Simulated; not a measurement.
Base system: CsPbCl$_{3}$ in the cubic perovskite structure (space group Pm-3m, No. 221; a = 5.619 Å). Axes: x, y, z lie along the cube axes.

Calculations: DFT with PBEsol, PAW potentials and a 420 eV plane-wave cutoff, no spin-orbit coupling.

For the base:

```
Item                                Value
-----------------------------  ----------
Band gap                          1.83 eV
Shortest interatomic distance  5.309 bohr
```

Perturbation: biaxial strain −4.69 %, plane normal [001], relaxed out of plane (Cartesian); in-plane vectors clamped, the third vector and the atoms free.

**Question.** How does this affect the band gap?

**Answer.** The band gap decreases by 0.79 eV to 1.04 eV.

**Question.** Estimate the effect on the out-of-plane strain.

**Answer.** The out-of-plane strain amounts to +1.44 %.

Spin-orbit coupling, missing from the scalar runs, can matter with Pb. Stability against distortions was not tested. Many cubic perovskites are stable only at high temperature; tilts and polar distortions were not tested. This is not the structure that CsPbCl3 has at room temperature and ambient pressure.
